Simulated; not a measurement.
Cell and atoms of amorphous alumina (Al54O81):

```xyz
135
Lattice="11.4838 -0.3748 0.2174 -0.3748 11.8788 0.0941 0.2174 0.0941 10.8341" Properties=species:S:1:pos:R:3 pbc="T T T"
Al     1.7112     1.4600     6.7586
Al     6.4495     1.0516     7.7947
Al     7.5676     5.9124     1.8569
Al     7.1524     6.8211     6.4290
Al     9.5738     6.9886    10.0460
Al     5.7282     9.5343     6.7631
Al    11.1501     1.6539    10.7097
Al     1.8555     2.9324     4.3561
Al     7.6390     9.4156     9.2349
Al    10.2592     6.5818     5.2801
Al    10.0949     1.8878     7.6210
Al     4.3519    11.5265     5.4617
Al    10.9479    11.5020     1.9133
Al     1.0085     7.2143     7.4591
Al     1.2420     7.3416     3.5984
Al     4.3104     5.8692     7.8625
Al    10.1541     4.0474    10.2953
Al     6.2754     0.4426     2.8720
Al     4.9265     5.2011     0.7352
Al     4.2147    10.0040     2.5262
Al    10.2123    10.9667     7.2262
Al     3.8113     3.1789     7.2802
Al     2.2150     1.0094     0.8473
Al     4.4646     2.8746     2.8330
Al     8.1857     3.7386     7.4381
Al     9.6387     8.3274     7.6014
Al    11.1857     4.0604     3.7058
Al     0.3313     6.1588     0.8368
Al     2.1905     3.8802     1.3238
Al     6.0435     2.4968     5.3231
Al     6.2326     2.3107    10.9232
Al     8.8404     0.5890    10.4664
Al    10.7148     9.4909     4.5047
Al     9.1421     8.7676     2.0603
Al    10.6732     1.1381     4.6494
Al     8.3177    11.1764     3.2553
Al    -0.0913     9.1775     0.2511
Al     5.2754     8.0292     9.8254
Al     3.7359     7.5819     5.7949
Al     3.8912     0.8056     9.2290
Al     2.7572     7.8581     0.7785
Al     5.2992     5.2320     5.0723
Al     0.1674     4.5099     6.6614
Al     7.1720     5.2869     9.5125
Al     6.5904    10.2134     0.7607
Al     4.4911     6.9747     2.7098
Al     2.2618     0.1767     3.9261
Al     1.4642    10.5541     8.2682
Al     1.7227     4.4452     9.3146
Al     8.1418     4.4744     4.3642
Al     2.9978    10.2999    10.4067
Al     2.0982     9.7901     5.6006
Al     7.0180     8.9003     3.9059
Al     8.7829     2.4429     2.1175
O      8.9795     7.1595     6.3505
O      8.0546     4.1926     2.5692
O      7.9980     1.9151     7.8054
O      1.6329     5.1387     0.1683
O      2.9331     1.7943     8.1701
O      0.6584     0.7502     0.0710
O      5.3155     3.6622     4.1809
O      9.7279     8.1636     0.4149
O     10.0647     1.1581     9.2920
O     10.8483     9.6929     1.9326
O      4.2297     6.4376     4.4121
O     10.3455     9.4843     6.2616
O      8.0300    10.1458     1.7316
O      0.6873     4.1980     4.9644
O      7.0059     5.7836     4.9147
O      6.0844     4.0987    10.6010
O      0.9513     7.7774     0.5331
O      9.0911    10.0512     8.2802
O      2.6411     7.2325     2.4900
O      4.2572     6.8696     0.7322
O      5.3075     7.0275     6.7220
O      7.6774     1.7859     0.3551
O     10.4334    -0.2329     3.5240
O      9.7798     5.1019     4.4592
O      1.1491     3.5124     2.6782
O      8.6873     4.1689     9.3137
O      6.6946    10.7267     3.9325
O      7.4480    11.0953    10.1041
O      3.1191     1.9431     3.4476
O      9.9978     2.9161     0.9084
O      8.9687     9.4286     3.8508
O      2.6180     2.5846     0.2699
O      8.3923     7.7694     8.8961
O      3.6349     0.1369    10.8636
O      0.9091    10.5020     4.4313
O      6.5869     8.7898    10.7900
O      0.3923     2.6503     7.1654
O      3.5723    11.0382     3.7871
O     10.0685     2.5463     3.6676
O      1.1631    10.1498     9.9968
O      7.9893     1.0008     2.8936
O      5.3826    11.0912     1.6721
O      0.2394     3.5230     9.6788
O      7.2888     5.3071     7.6483
O      2.7323     2.8140     5.9245
O      5.3514     2.1496     6.9115
O     10.0172     0.5861     6.2816
O      3.1438    11.0443     8.6939
O      5.6595    11.4087     6.8687
O      4.1111     9.4845     5.9459
O     11.0840     7.7428     4.1410
O      3.5945     8.6391     9.9456
O      8.0197     7.4644     2.6517
O      9.8461     0.3479     0.9498
O      9.9026     3.6261     7.0383
O      5.2826     8.6016     3.0096
O      8.0301     6.1383    10.9146
O      2.2343     8.1284     4.8786
O      3.3758     4.4109     8.6428
O      4.6948     4.6097     6.5974
O      0.1588     6.4868     6.0205
O      1.4357     9.1758     7.1796
O     10.6289     5.6710    10.8330
O      5.4834     1.8686     1.8065
O      6.8714     8.6221     5.6798
O      2.5865    11.7761     5.9020
O      5.6232     1.3389     9.4341
O      7.6145     3.2799     5.5769
O      5.8514     5.8021     2.1830
O      0.9520     1.3722     4.7711
O      0.3867    11.8037     7.5700
O      6.0504     9.0959     8.4209
O      5.4655     6.2882     9.3277
O      3.0059     9.5810     1.3121
O      0.8652     5.4261     8.1003
O     10.9039     7.4700     8.6360
O      1.5227     0.2637     2.2837
O      0.2860     5.9766     2.6029
O      5.6355     0.9999     4.4745
O      2.8831     6.9133     7.2768
O      3.8371     4.2795     1.8630
```

Calculation: PBE, scalar-relativistic without spin-orbit coupling (plane waves to 420 eV, PAW).

Preparation: random packing, an ab initio melt and quench, and a relaxation. The hot cell started wider than the set density and was brought back towards it in steps. It is a model cell: composition and starting density were chosen by hand, and all elements were melted together. No dispersion term was used. Its density started from a set value of 3.21 and ended at 3.10 g/cm³. Cooling (nominally 2200 K/ps over its main leg) ran many orders faster than in experiment, which tends to leave more defects and strain. A cell of this size samples the disorder only roughly. Volume and shape were free in the relaxation.

Cut-offs for bonds: Al-Al 2.66 Å, Al-O 2.28 Å, O-O 1.58 Å. Two cations that share two anions don't count as bonded, nor two that share one unless they lie closer than Al-Al 2.59 Å.

**Question.** Give the coordination numbers, mean bond lengths and angles.

**Answer.** 
```yaml
Mean coordination of Al by anions: 4.57 (25 with 4, 27 with 5, 2 with 6)
Mean coordination of O: 3.05 (1 with 2, 75 with 3, 5 with 4)
Mean Al-O bond: 1.852 Å (spread 0.089 Å, 247 counted)
Bond angle at Al: mean 107.5°, spread 23.6°
Bond angle at O: mean 115.9°, spread 17.6°
```

**Question.** List the pairs of like atoms that count as bonded by the rules above.

**Answer.** There are none by these rules.
